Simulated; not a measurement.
The (0001) surface of TiB2 in its 1x1 cell (cut with top plane Ti, bottom plane Ti)

Level of theory: PBE (plane waves to 420 eV, PAW).

Slab: 10 atoms, B6Ti4, 9.7 Å thick at the start (thin: gaps and levels are the slab's own); k 10x10x1, smearing 0.1 eV, dipole-corrected; all atoms relaxed; symmetry of the start imposed; no spin, no spin-orbit, no U.

The work function of the top face is 4.66 eV. The energy released by relaxation is 0.064 eV and the cost is around 50 core-seconds (rough).
